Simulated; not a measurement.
# Response to strain in CuIr2S4

Start from CuIr2S4 in the spinel structure (space group Fd-3m, No. 227).

```
CELL_PARAMETERS angstrom
      0.00000     4.89129     4.89129
      4.89129     0.00000     4.89129
      4.89129     4.89129     0.00000
ATOMIC_POSITIONS crystal
  Cu 0.50000 0.50000 0.50000
  Cu 0.75000 0.75000 0.75000
  Ir 0.12500 0.12500 0.12500
  Ir 0.62500 0.12500 0.12500
  Ir 0.12500 0.12500 0.62500
  Ir 0.12500 0.62500 0.12500
  S  0.88472 0.88472 0.34583
  S  0.36528 0.90417 0.36528
  S  0.88472 0.88472 0.88472
  S  0.90417 0.36528 0.36528
  S  0.36528 0.36528 0.90417
  S  0.34583 0.88472 0.88472
  S  0.36528 0.36528 0.36528
  S  0.88472 0.34583 0.88472
```

Cartesian axes are those of the cell as printed.

Strains are applied to the cell and any free atomic positions relax; under biaxial strain the out-of-plane vector relaxes too.

All numbers come from an electronic-structure code, PBEsol, PAW, cutoff 420 eV, no SOC.

Notes on the quantities. energy relative to the base: free energy F; pressure: mean of the normal stresses, compression positive.

| change | energy relative to the base | pressure | shortest interatomic distance |
|---|---|---|---|
| base | 0 meV/atom | 0.0 GPa | 2.283 Å |
| biaxial strain +0.79 %, plane normal [111], relaxed out of plane | +1.2 meV/atom | -1.0 GPa | 2.286 Å |
| isotropic strain −2.96 % | +61 meV/atom | 14.9 GPa | 2.172 Å |
| tensor shear ε_xz = −3.21 % | +10 meV/atom | 0.0 GPa | 2.271 Å |

Without a gap, meshes like the base's 7×7×7 leave anisotropic stresses uncertain by several tenths of a GPa, and small strain energies with them. Whether these cells are dynamically stable was not tested. The base started in I4_1/amd and relaxed to Fd-3m at this level. All final runs are without spin polarisation.
